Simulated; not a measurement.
Carrier properties of AlAs under load (space group R3m)

Here is the system:

```xyz
2
Lattice="-0.0184 2.8237 2.8237 2.8237 -0.0184 2.8237 2.8237 2.8237 -0.0184" Properties=species:S:1:pos:R:3 pbc="T T T"
Al     0.0029     0.0029     0.0029
As     4.2190     4.2190     4.2190
```

All values below come from PBEsol with spin-orbit coupling, rigid bands (plane waves, PAW). Condition of this run: uniaxial stress along [111] of 1 GPa (compression positive) (the target of the relaxation). How the cell was made: cell and atoms relaxed with PBEsol, then loaded as said.

```json
{
 "band_gap": "1.20 eV",
 "electron conductivity mass (300 K, dilute, along a cubic axis)": "0.33 mₑ",
 "hole conductivity mass (300 K, dilute, along a cubic axis; the stress makes it differ along and across [111])": "0.50 mₑ",
 "effective density of states N_c (300 K)": "1.7e19 cm⁻³",
 "effective density of states N_v (300 K)": "1.2e19 cm⁻³",
 "density_of_states_mass_electrons": "0.76 mₑ",
 "density_of_states_mass_holes": "0.60 mₑ",
 "Seebeck coefficient, n-type 1e19 cm⁻³, 300 K": "-263 μV/K",
 "best n-type power factor at 300 K for τ = 10 fs (along a cubic axis; densities from 1e16 to 1e21 cm⁻³ tried, whether or not they can be reached)": "8.0 μW/(cm·K²) at 1e20 cm⁻³",
 "Seebeck coefficient, p-type 1e19 cm⁻³, 300 K": "282 μV/K"
}
```

Rigid bands; masses and Seebeck coefficients take one relaxation time τ for all states and one kind of carrier; polarons and phonon drag are left out.
